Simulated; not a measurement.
The reference is AlP in the zinc blende structure (space group F-43m, No. 216; a = 5.5073 Å). Axes: x, y, z lie along the cube axes.

Method: Kohn–Sham DFT with the PBE functional, run with PAW and 420 eV plane waves, no spin-orbit coupling, earlier PAW set.

For the base:

| Quantity | Result |
|---|---|
| Band gap | 1.63 eV |

It is then changed as follows: the cell is compressed by 0.66 % along y with no lateral relaxation; the atoms relax in the strained cell.

Predict the new stress.

The stress (xx, yy, zz, yz, xz, xy; compression positive) amounts to (0.41, 0.83, 0.41, 0.00, 0.00, 0.00) GPa.

Estimate the effect on the energy relative to the base.

The energy increases by 0.4 meV/atom.

What does the calculation give for the hole mass after the change?

The hole mass is 0.20 mₑ along y, 0.56 mₑ across (at Γ).

Estimate the effect on the band gap.

The band gap decreases by 0.056 eV (1.63 eV → 1.58 eV).

Effective masses come from finite differences of ±0.01 Å⁻¹. Gaps are Kohn–Sham eigenvalue differences; semilocal functionals usually give less than the measured gap. Stability against distortions was not tested.
